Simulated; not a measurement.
**A computed series for ZrS2: response to strain**

Base system: ZrS₂ in the CdI2 type structure (space group P-3m1, No. 164; a = 3.5781 Å, c = 5.5401 Å; layered, stacked along the Cartesian z axis).

Strains are applied to the cell and any free atomic positions relax.

Level of theory: PBEsol-D3(BJ) (PAW, spin-orbit coupling left out).

```csv
case,band gap,volume per atom
base,0.29 eV,20.48 Å³
isotropic strain −3.00 %,zero,18.69 Å³
isotropic strain −2.50 %,zero,18.98 Å³
isotropic strain −2.00 %,zero,19.27 Å³
isotropic strain −1.50 %,zero,19.57 Å³
isotropic strain −0.50 %,0.21 eV,20.17 Å³
isotropic strain +0.50 %,(withheld),20.78 Å³
isotropic strain +1.00 %,(withheld),21.10 Å³
isotropic strain +2.00 %,(withheld),21.73 Å³
isotropic strain +3.00 %,(withheld),22.37 Å³
```

Complete the table.


- isotropic strain +0.50 %, band gap: 0.37 eV
- isotropic strain +1.00 %, band gap: 0.45 eV
- isotropic strain +2.00 %, band gap: 0.60 eV
- isotropic strain +3.00 %, band gap: 0.73 eV

The mesh was chosen for an insulator and is coarse for the gapless case. Stability against distortions was not tested. All final runs are without spin polarisation. Gaps under 0.05 eV, about the width of the smearing, are given as zero. A zero or small gap of ZrS2 can be the functional's error rather than a property of the material.
